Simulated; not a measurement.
**Fluorite ZrO2 (high-temperature phase): smallest direct gap on the k points sampled by level of theory**

No measured value is used here.

```tsv
level (code)	value (eV)	cell (Å³/atom)
LDA+SOC	3.66	10.99
revPBE	3.75	11.32
PBE-D4	3.80	10.99
r²SCAN+rVV10	…	10.92
```

Task: Fill in the missing entries.

Result: 
- r²SCAN+rVV10, value (eV): 4.28

At these levels the smallest gap is indirect and lower: LDA+SOC 3.25, revPBE 3.31, PBE-D4 3.36, r²SCAN+rVV10 3.89 eV. Computed values are for a static lattice. Spin–orbit coupling is included only where a level's name says +SOC; with heavier elements it mostly lowers gaps and can invert bands.  LDA+SOC, revPBE, PBE-D4, r²SCAN+rVV10: symmetry holds this phase in the static calculation, where it need not be a minimum. Values are at the level's own relaxed cell; LDA+SOC at a fixed cell taken from a published first-principles study, not relaxed at that level. Cutoffs differ between the levels. The program's density-functional and Hartree–Fock values are scalar-relativistic unless marked +SOC, with PAW data made under PBE.
